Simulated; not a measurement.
## A computed series for LaSb: pressure series

Base system: LaSb in the rock salt structure (space group Fm-3m, No. 225; a = 6.453 Å).

Cell and atoms are relaxed at each pressure.

Level of theory: PBEsol, no spin-orbit coupling.

| pressure (GPa) | volume per atom (Å³/atom) |
|---|---|
| -2 | 34.889 |
| 0 | 33.585 |
| 0.3 | 33.408 |
| 0.7 | 33.183 |
| 1.5 | 32.760 |
| 3 | ? |
| 5 | 31.148 |
| 7.5 | 30.209 |
| 10 | 29.384 |

**Question.** Fit the third-order Birch–Murnaghan form P(V) = (3B₀/2)[(V₀/V)^(7/3) − (V₀/V)^(5/3)]·[1 + (3/4)(B₀′ − 4)((V₀/V)^(2/3) − 1)] (squares taken in P) to the rows shown and predict the withheld row.

**Answer.** Least squares on the printed values gives V₀ = 33.586 Å³/atom, B₀ = 56.9 GPa, B₀′ = 4.1; this predicts 32.018 Å³/atom, and the run gives 32.018 Å³/atom, in agreement.

Load acts through the strain it causes; cell and atoms are relaxed under it. Stability against distortions was not tested. Competing high-pressure phases were not computed. The final runs are not spin-polarised.
